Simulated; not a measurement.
What biaxial strain −1.50 %, plane normal [001], relaxed out of plane does to ZrS2

Consider ZrS$_{2}$ in the CdI2 type structure (space group P-3m1, No. 164; a = 3.635 Å, c = 5.720 Å; layered, stacked along the Cartesian z axis). Axes: x lies along a and z along c of the hexagonal cell.

Modification: compressive biaxial strain of 1.50 % in the plane normal to [001], as in epitaxy on a mismatched substrate; the out-of-plane cell vector and the atoms relax.

Level of theory: PBE-D3(BJ), PAW, cutoff 420 eV, spin-orbit coupling left out. k-mesh 10×10×6 (Γ-centred); smearing 0.05 eV (Fermi–Dirac).

- Volume per atom = 21.28 Å³ (base 21.81 Å³)
- Space group = P-3m1 (No. 164) (base P-3m1 (No. 164))
- Shortest interatomic distance = 2.546 Å (base 2.557 Å)
- Pressure (mean of the normal stresses, compression positive) = 1.69 GPa (base 0.00 GPa)
- Band gap = 0.57 eV (an upper bound: an edge found on the path is not a true extremum; the changed cell) (base 0.66 eV)
- Out-of-plane strain = +0.55 %
- Ratio −ε⊥/ε∥ = 0.37
- Mean in-plane stress (compression positive) = +2.5 GPa

Final structure (turned so that z lies along the plane normal):

```xyz
3
Lattice="3.5803 0.0000 0.0000 1.7902 3.1006 0.0000 0.0000 0.0000 5.7510" Properties=species:S:1:pos:R:3 pbc="T T T"
Zr     0.0000     0.0000     0.0000
S      1.7902     1.0335     1.4858
S      3.5803     2.0671     4.2652
```

Gaps are read on the SCF mesh and a high-symmetry path. Whether these cells are dynamically stable was not tested.
